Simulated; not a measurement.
Checking a run of the unnamed code on the (001) slab of Re (cut from a parent of space group no. 194; 6 atoms in the cell). The aim is a self-consistent single point with DFT, PBE, plane waves, PAW files.

Input:

Unnamed-code input:
```yaml
# Re
crystal:
  lattice:
    - [2.779167, 0.000000, 0.000000]
    - [-1.389583, 2.406829, 0.000000]
    - [0.000000, 0.000000, 25.183900]
  atoms:
    - { symbol: Re, position: [0.333333, 0.666667, 0.277955] }
    - { symbol: Re, position: [0.666667, 0.333333, 0.366770] }
    - { symbol: Re, position: [0.333333, 0.666667, 0.455589] }
    - { symbol: Re, position: [0.666667, 0.333333, 0.544407] }
    - { symbol: Re, position: [0.333333, 0.666667, 0.633226] }
    - { symbol: Re, position: [0.666667, 0.333333, 0.722045] }
kpoints:
  mp_grid:
    grid: [1, 1, 1]
hamiltonian:
  xc: pbe
  pseudopotentials:
    paw: { folder: ./paw }
    kind: paw
scf:
  occupations:
    method: gaussian
    width: 0.272
output:
  forces: true
  eigenvalues: true
  stress: true
```

Output (repeated stretches shortened):

```
   [... lines left out ...]
WARN basis.ecutwfc = 420 eV, the default
WARN dft: RAYON_NUM_THREADS=1 ignored (pool sized by the plan → 1); use --threads N
Pseudopotentials: kind: paw
Pseudopotential: Re, paw, valence charge 15
Crystal: 6 atoms, lattice volume = 168.455 Å³
Basis set: ecut = 420 eV, 3313 PW (Γ), exchange–correlation on 40×40×360 points (8 copies of the dense FFT grid, shifted against one another)
Bands: 54, of which v1, the nominal top of the filled ones, is band 45 counted from 1 (44 counted from 0)
Symmetry: 12 space group operations
Space group: P-3m1 (ITA 164), of the structure as read, at distance tolerance 5.5e-5 Å
k-points: 1
Initial density: superposition of atomic densities (neutral atoms: chi_scale 0, normalization atom)
Initial wavefunctions: pseudopotential atomic-orbital guess
Eigensolver: davidson
Functional: x = pbe(κ = 0.804, μ = 0.2195149727645171), c = pbe(β = 0.06672455060314922)
SCF iter   1: F=—  HF=-65219.757538 eV  |F-HF|=—  |Δ(HF+E_count)|=         —  Δρ=1.21e-1  dr2=1.39e2  ethr=3.10e-3  ⟨swp⟩=6.0  Hψ=197  notcnv=0
all-band conjugate gradients solve this SCF's bands
preconditioner: auto → LDOS
SCF iter   2: F=—  HF=-65217.630331 eV  |F-HF|=—  |Δ(HF+E_count)|=    2.13e0  Δρ=8.91e-2  dr2=1.32e2  ethr=3.10e-3  ⟨swp⟩=3.0  Hψ=139  notcnv=0  defer=1
   [... lines left out ...]
SCF iter  12: F=—  HF=-65214.804951 eV  |F-HF|=—  |Δ(HF+E_count)|=   2.58e-7  Δρ=9.87e-6  dr2=2.32e-7  ethr=3.46e-9  ⟨swp⟩=2.0  Hψ=68  notcnv=0
SCF iter  13: F=—  HF=-65214.804951 eV  |F-HF|=—  |Δ(HF+E_count)|=   1.61e-7  Δρ=3.62e-6  dr2=1.38e-7  ethr=1.11e-10  ⟨swp⟩=7.0  Hψ=247  notcnv=0
SCF iter  14: F=-65214.804951 eV  HF=-65214.804951 eV  |F-HF|=1.02e-10  |Δ(HF+E_count)|=   1.79e-8  Δρ=1.51e-6  dr2=4.93e-9  ethr=1.11e-10  ⟨swp⟩=4.0  Hψ=166  notcnv=0
SCF 1 converged in 14 iterations: F = -65214.804951 eV  dr2 = 4.93e-9
Free energy (F): -65214.804951 eV
Internal energy: -65214.253994 eV  (E = F + TS)
E sigma→0 (E₀):  -65214.529472 eV
Entropy (-TS):   -0.550958 eV (-91.826 meV/atom)
Fermi energy:    9.390894 eV
--- Forces (eV/Å), atoms counted from 1 ---
  atom   1  Re    -0.00000000     0.00000000    -0.94840076
  atom   2  Re    -0.00000000     0.00000000    -1.91090422
  atom   3  Re    -0.00000000     0.00000000    -0.66889430
  atom   4  Re     0.00000000    -0.00000000     0.66889430
  atom   5  Re     0.00000000    -0.00000000     1.91090422
  atom   6  Re     0.00000000    -0.00000000     0.94840076
--- Stress (GPa, compression-positive) ---
       25.977647       0.000000       0.000000
        0.000000      25.977647      -0.000000
        0.000000      -0.000000      23.702026
  P = ⅓ Tr σ = 25.2191 GPa (252.191 kbar)
  The stress holds the Pulay correction. Without it, at fixed plane waves, as pw.x and ABINIT print it: P = 25.1639 GPa
```

Q: Is anything amiss in this input, and did it matter?

A: The run is not sound. The fault is a single k-point for a small metallic cell. One k-point cannot sample the Fermi surface of a small cell. To fix it, use a converged k-point mesh. The run converged in 14 iterations without an error; against the sound input the free energy drops by 221 meV/atom and the largest force goes from 1.310 to 1.911 eV/Å.

An input that runs soundly differs in these lines (not the only fix; some lines may just follow from the change or write a value another way):
```diff
-    grid: [1, 1, 1]
+    grid: [14, 14, 1]
```

With that input, the run converged in 10 iterations: free energy E − TS (on the zero of these files) -65213.4775 eV; Fermi level (on the code's own zero) 10.33 eV; pressure averaged over the cell with its vacuum -4.69 GPa; largest force (vector length) 1.310 eV/Å (DFT, PBE, plane waves, PAW files).

On the sound input: the starting cell comes from a database of computed structures (which also holds hypothetical and non-ambient phases and stackings), without a prior relaxation at this level. The slab is cut from that crystal, and its faces are unrelaxed. Its lattice was rescaled in the plane by a random factor within 2.5 % of one. Spin-orbit coupling is off. Spin polarisation is off. Forces in this geometry exceed 1 eV/Å.
